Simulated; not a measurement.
Band offset of ZnS/ZnSe (001) on ZnSe by the potential line-up, from a (001) superlattice of 6 double layers of ZnS and 6 of ZnSe (both in the zinc blende type), in-plane lattice that of ZnSe strained by -3 %; the cell holds Zn12S6Se6. Offsets are the edge of ZnSe less that of ZnS.

Levels used, each named beside its values: PBE (plane waves to 420 eV, PAW); r2SCAN (plane waves to 500 eV, PAW); HSE06 (plane waves to 420 eV, PAW); HSE06 with spin-orbit coupling (plane waves to 420 eV, PAW). Geometries and values that name no level are of the first. Values not marked SOC have no spin–orbit coupling; PBE gaps are too small against experiment. Its k-point mesh 6×6×1, Fermi–Dirac width 0.01 eV. HSE06 ran on meshes of its own (4×4×1, 5×5×4, 4×4×3); its edges and gaps are taken over the mesh and over extra points off it, mostly where PBE has its edges.

| quantity (eV) | ZnS | ZnSe |
|---|---|---|
| valence edge over the bulk's mean potential (HSE06) | 1.407 | 1.051 |
| conduction edge over the same (HSE06) | 4.444 | 3.326 |

In the superlattice the mean electrostatic potential energy in ZnSe lies +0.904 eV against that in ZnS (PBE).

**Question.** Work out the offsets and the type of alignment.

**Answer.** Valence: 1.051 − (1.407) + (+0.904) = +0.55 eV. Conduction: 3.326 − (4.444) + (+0.904) = -0.21 eV. The junction is type I (straddling).
